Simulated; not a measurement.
Consider this model of amorphous Al26O41 on silicon (001). The frame is taken from a snapshot of dynamics held at 1300 K (mean kinetic temperature of the stretch 1354 K), run with the CHGNet potential and a short-range wall. O atoms were pushed apart under 1.9 Å during the dynamics, to hinder bonds among them. The film was packed at a set density and make-up, and crystal atoms are held in the hot stages. The stretch lasted under a few ps.

```xyz
103
Lattice="7.7356 0.0000 0.0000 0.0000 7.7356 0.0000 0.0000 0.0000 25.9028" Properties=species:S:1:pos:R:3 pbc="T T T"
Si     1.5692     1.4898     0.8272
Si     1.9617     5.6084     0.2530
Si     5.4094     1.5023     0.0762
Si     6.4734     5.5804     0.2588
Si     1.8318     7.2625     1.8421
Si     1.7933     3.6112     1.5702
Si     5.7341     0.0286     1.5769
Si     5.7034     3.4511     1.6416
Si     0.0000     0.0000     3.0349
Si     0.0000     3.8678     3.0349
Si     3.8678     0.0000     3.0349
Si     3.8678     3.8678     3.0349
Si     0.0000     1.9339     4.4024
Si     0.0000     5.8017     4.4024
Si     3.8678     1.9339     4.4024
Si     3.8678     5.8017     4.4024
Si     1.9339     1.9339     5.7699
Si     1.9339     5.8017     5.7699
Si     5.8017     1.9339     5.7699
Si     5.8017     5.8017     5.7699
Si     1.9339     0.0000     7.1373
Si     1.9339     3.8678     7.1373
Si     5.8017     0.0000     7.1373
Si     5.8017     3.8678     7.1373
Si     0.0000     0.0000     8.5048
Si     0.0000     3.8678     8.5048
Si     3.8678     0.0000     8.5048
Si     3.8678     3.8678     8.5048
Si     7.4042     1.8292     9.7164
Si     0.7211     5.2848    10.3697
Si     3.5629     2.0570     9.8156
Si     4.2708     5.8020     9.5782
Si     1.8087     1.0237    10.4960
Si     2.8284     5.5304    11.2743
Si     5.6243     2.2144    11.2348
Si     6.8562     5.1646    11.8420
Al     3.2785     3.4299    22.3502
Al     4.2211     5.8332    24.0527
Al     6.9521     4.0476    18.8998
Al     4.8055     1.1847    14.8128
Al     3.3446     5.2407    14.4281
Al     6.5132     6.0650    14.4070
Al     1.1529     5.8455    16.3747
Al     7.4865     1.5033    24.1696
Al     7.1249     2.9568    13.4522
Al     5.3623     3.4726    16.1690
Al     3.2572     0.9777    24.7405
Al     2.6688     1.9245    17.1084
Al     1.2680     7.2921    18.9713
Al     5.5563     5.3578    21.4359
Al     1.9535     2.2329    14.2941
Al     0.0158     0.5772    15.9556
Al     4.4123     2.9327    19.3896
Al     4.9714     6.2455    16.7395
Al     0.4516     3.9510    22.0638
Al     0.4091     0.7368    21.5776
Al     3.8199     7.6619    19.3882
Al     2.0559     4.6319    19.2143
Al     4.1033     0.1244    12.6100
Al     3.6030     0.3673    22.0936
Al     6.3171     0.7403    18.7696
Al     0.1499     5.9509    23.8707
O      2.3607     0.7396    18.3280
O      0.2461     6.1189    25.6094
O      0.9282     4.7489    17.7053
O      4.5928     4.6529    22.8468
O      2.2122     3.9090    14.8199
O      0.0552     7.6528    23.1755
O      2.9353     5.9929    16.1927
O      4.1796     1.8833    16.1353
O      4.8896     1.3556    19.8499
O      0.4354     1.6038    13.6630
O      7.4482     0.2589    20.0887
O      5.8285     6.1509    24.7300
O      0.1110     2.2699    22.5309
O      3.0432     3.6075    20.4001
O      3.5028     1.7885    23.0664
O      1.8962     4.2476    22.9301
O      5.9411     4.8665    17.2746
O      5.7400     7.4179    15.5242
O      3.2332     7.1379    23.6385
O      3.3711     3.3332    18.1184
O      2.9426     5.1257    25.1661
O      7.3678     4.7130    13.4318
O      0.5158     4.1807    20.0312
O      2.0260     0.2743    21.0813
O      2.5746     6.2704    19.3107
O      5.7333     6.4001    12.6365
O      0.2430     7.0294    17.4157
O      6.7472     2.4154    18.4728
O      3.2096     6.1184    12.8834
O      4.7991     6.9921    21.2112
O      1.6574     1.4202    24.9466
O      5.0876     4.8912    14.8130
O      1.5595     1.5489    15.8628
O      5.6156     4.1180    20.1064
O      5.4924     1.4560    12.6018
O      4.9509     7.5030    18.0145
O      6.0487     3.6877    12.0637
O      3.3406     0.5712    13.9190
O      7.1669     5.5088    22.0529
O      0.3153     6.4254    14.9295
O      6.0563     2.4586    14.9794
```

Calculation: PBE, scalar-relativistic without spin-orbit coupling (plane waves to 420 eV, PAW). Sampling: a 2×2×1 Γ-centred mesh; Fermi-Dirac width 0.1 eV; no spin polarisation.

### Question
What static pressure (without the ions' kinetic part) does the frame have on this sampling and cutoff?

### Answer
2.21 GPa

### Question
Give the forces on the atoms.

### Answer

| atom | Fx | Fy | Fz |
|---|---|---|---|
| Si1 | -0.55 | 0.85 | -0.95 |
| Si2 | -4.80 | -0.09 | 5.88 |
| Si3 | 0.41 | 2.55 | -1.97 |
| Si4 | -2.63 | 0.37 | 2.64 |
| Si5 | 2.25 | 0.39 | 0.24 |
| Si6 | 0.59 | 1.04 | 0.87 |
| Si7 | 1.55 | -3.49 | 2.20 |
| Si8 | 1.10 | 0.85 | -1.05 |
| Si9 | -1.90 | -0.01 | 0.35 |
| Si10 | -0.70 | -0.67 | -0.17 |
| Si11 | -0.14 | -0.55 | -0.02 |
| Si12 | -0.97 | -0.14 | -0.59 |
| Si13 | 0.37 | 0.19 | 0.08 |
| Si14 | -0.44 | 0.09 | 0.12 |
| Si15 | -0.19 | 0.10 | -0.04 |
| Si16 | 0.33 | 0.08 | 0.05 |
| Si17 | -0.13 | 0.07 | -0.05 |
| Si18 | -0.09 | -0.10 | -0.08 |
| Si19 | 0.33 | -0.25 | -0.07 |
| Si20 | -0.09 | -0.11 | 0.04 |
| Si21 | -0.08 | 0.12 | 0.20 |
| Si22 | 0.08 | -0.15 | -0.13 |
| Si23 | 0.01 | -0.12 | -0.14 |
| Si24 | -0.19 | 0.27 | 0.01 |
| Si25 | 0.02 | -1.89 | -0.38 |
| Si26 | 0.34 | -0.34 | 0.64 |
| Si27 | -0.08 | 1.15 | -0.44 |
| Si28 | -0.09 | 0.12 | -1.39 |
| Si29 | 0.72 | 1.07 | 1.02 |
| Si30 | 0.52 | 1.15 | -2.01 |
| Si31 | 2.54 | 0.11 | 0.38 |
| Si32 | 1.22 | -0.01 | 1.18 |
| Si33 | -1.13 | -1.26 | 1.30 |
| Si34 | -0.67 | -0.34 | 0.49 |
| Si35 | -0.89 | 1.76 | -4.22 |
| Si36 | -3.26 | 1.89 | 2.25 |
| Al37 | 0.30 | 1.11 | -0.99 |
| Al38 | -0.35 | -1.64 | 1.83 |
| Al39 | 1.29 | 1.12 | -1.89 |
| Al40 | 1.80 | -1.98 | -1.68 |
| Al41 | -1.17 | -0.29 | 1.27 |
| Al42 | -2.44 | -0.82 | -3.23 |
| Al43 | 0.99 | -1.11 | 0.23 |
| Al44 | 1.02 | -0.66 | 0.64 |
| Al45 | -1.93 | -0.38 | 0.82 |
| Al46 | -1.03 | 0.79 | 0.80 |
| Al47 | 2.25 | -0.51 | -0.94 |
| Al48 | 1.53 | 1.38 | 1.17 |
| Al49 | -3.02 | 2.16 | 0.23 |
| Al50 | -1.08 | 0.16 | 0.11 |
| Al51 | 0.38 | -0.66 | -0.43 |
| Al52 | 0.08 | -0.91 | -0.59 |
| Al53 | -0.01 | 1.70 | 2.18 |
| Al54 | -1.97 | 0.78 | -0.30 |
| Al55 | -0.55 | 0.82 | -2.34 |
| Al56 | 0.62 | -0.56 | 1.81 |
| Al57 | -0.94 | -0.17 | 0.43 |
| Al58 | -0.05 | -3.28 | -0.96 |
| Al59 | 2.21 | -3.48 | -6.69 |
| Al60 | -1.35 | -2.68 | -0.77 |
| Al61 | -0.04 | 1.02 | 0.67 |
| Al62 | -1.98 | 1.24 | -3.26 |
| O63 | 1.27 | 0.59 | 0.89 |
| O64 | 3.12 | -0.31 | 0.62 |
| O65 | -0.05 | -1.69 | 1.05 |
| O66 | -0.11 | -1.32 | -1.97 |
| O67 | 0.89 | -0.55 | -1.40 |
| O68 | -0.01 | 0.37 | 0.91 |
| O69 | 2.42 | 0.60 | -1.13 |
| O70 | -2.00 | 2.76 | 3.83 |
| O71 | -1.26 | -0.85 | 0.55 |
| O72 | 0.62 | 0.83 | -0.55 |
| O73 | 0.25 | -1.25 | -2.80 |
| O74 | -0.59 | -0.48 | -1.14 |
| O75 | -0.74 | 0.17 | -1.08 |
| O76 | 0.95 | -0.60 | 3.38 |
| O77 | 0.89 | 1.97 | -0.90 |
| O78 | -0.83 | 0.66 | -0.19 |
| O79 | -0.43 | -1.61 | 0.21 |
| O80 | -0.13 | 0.00 | -1.17 |
| O81 | 0.25 | 2.49 | -0.49 |
| O82 | -1.15 | 0.23 | -2.99 |
| O83 | 5.44 | -0.88 | -4.48 |
| O84 | 1.76 | 0.28 | 0.66 |
| O85 | 0.89 | 0.00 | 2.86 |
| O86 | 2.36 | 0.71 | 0.38 |
| O87 | 1.88 | -1.03 | 0.40 |
| O88 | 1.83 | 0.06 | 0.35 |
| O89 | -0.07 | 2.75 | 0.87 |
| O90 | -0.86 | -1.02 | -1.87 |
| O91 | -0.62 | -0.55 | -0.72 |
| O92 | -1.34 | -0.04 | -0.50 |
| O93 | -3.40 | 0.79 | 0.48 |
| O94 | -0.72 | 0.02 | 1.90 |
| O95 | -1.27 | -0.80 | 1.01 |
| O96 | -0.40 | 1.20 | 0.03 |
| O97 | -1.06 | -2.88 | 3.22 |
| O98 | 0.88 | -1.37 | 0.38 |
| O99 | -1.15 | -2.13 | -1.88 |
| O100 | -1.61 | 4.04 | 5.26 |
| O101 | 1.18 | -1.67 | 1.46 |
| O102 | 2.32 | 2.30 | 2.29 |
| O103 | 2.68 | 0.34 | -2.11 |
(forces in eV/Å)
